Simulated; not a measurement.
A working input for CaBr2 (Pnnm, 6 atoms in the cell) (DFT, PBEsol, plane waves, default PAW files made with PBE):

Input:
```yaml
# CaBr2
crystal:
  lattice:
    - [6.58400000, 0.00000000, 0.00000000]
    - [0.00000000, 6.87100000, 0.00000000]
    - [0.00000000, 0.00000000, 4.34200000]
  atoms:
    - { symbol: Br, position: [0.27500000, 0.32500000, 0.00000000] }
    - { symbol: Br, position: [0.72500000, 0.67500000, 0.00000000] }
    - { symbol: Br, position: [0.77500000, 0.17500000, 0.50000000] }
    - { symbol: Br, position: [0.22500000, 0.82500000, 0.50000000] }
    - { symbol: Ca, position: [0.00000000, 0.00000000, 0.00000000] }
    - { symbol: Ca, position: [0.50000000, 0.50000000, 0.50000000] }
basis:
  ecutwfc: 420.0 eV
kpoints:
  mp_grid: { grid: [3, 3, 4] }
hamiltonian:
  xc: pbesol
  pseudopotentials: { kind: paw }
scf:
  occupations: { method: cold, width: 0.1 eV }
output:
  forces: true
  eigenvalues: true
  stress: true
```

The run converged in 6 iterations: free energy E − TS (on the zero of these files) -14545.5350 eV; top of the valence band (on the code's own zero) 2.10 eV; gap on the k-point mesh 4.45 eV; pressure -0.41 GPa; largest force (vector length) 0.092 eV/Å. Each of these slips is then made, one at a time:

(1)
```diff
-    - [6.58400000, 0.00000000, 0.00000000]
-    - [0.00000000, 6.87100000, 0.00000000]
-    - [0.00000000, 0.00000000, 4.34200000]
+    - [12.44195700, 0.00000000, 0.00000000]
+    - [0.00000000, 12.98430800, 0.00000000]
+    - [0.00000000, 0.00000000, 8.20519100]
```

(2)
```diff
-    - { symbol: Br, position: [0.27500000, 0.32500000, 0.00000000] }
-    - { symbol: Br, position: [0.72500000, 0.67500000, 0.00000000] }
-    - { symbol: Br, position: [0.77500000, 0.17500000, 0.50000000] }
-    - { symbol: Br, position: [0.22500000, 0.82500000, 0.50000000] }
+    - { symbol: Br, position: [1.81060000, 2.23307500, 0.00000000] }
+    - { symbol: Br, position: [4.77340000, 4.63792500, 0.00000000] }
+    - { symbol: Br, position: [5.10260000, 1.20242500, 2.17100000] }
+    - { symbol: Br, position: [1.48140000, 5.66857500, 2.17100000] }
-    - { symbol: Ca, position: [0.50000000, 0.50000000, 0.50000000] }
+    - { symbol: Ca, position: [3.29200000, 3.43550000, 2.17100000] }
```

### Question
How does each altered input end?

### Answer

(1) Cell lengths in the wrong unit (bohr against Å). The run converged in 24 iterations without an error; against the sound input the free energy goes up by 2.87 eV/atom, the pressure goes from -0.41 to -0.76 GPa, the largest force goes from 0.092 to 0.140 eV/Å and no clean gap remains on the mesh (levels overlap or are partly filled), against 4.45 eV before. The run has no spin polarisation, which could lower the energy of so stretched a crystal.

(2) Fractional and Cartesian coordinates mixed up. The run converged in 9 iterations without an error; against the sound input the free energy rises by 5.50 eV/atom, the pressure goes from -0.41 to 53.12 GPa, the largest force goes from 0.092 to 42.10 eV/Å and no clean gap remains on the mesh (levels overlap or are partly filled), against 4.45 eV before.

The starting cell comes from a database of published, mostly measured structures (it also holds non-ambient and calculated ones), without a prior relaxation at this level. The program's pressure includes its estimate of the finite-basis (Pulay) stress.

Left out of this page: 2 runs of the series outside the window shown, repeating another row's setting, or not comparable; 1 run of the series on a method kept out of this collection.
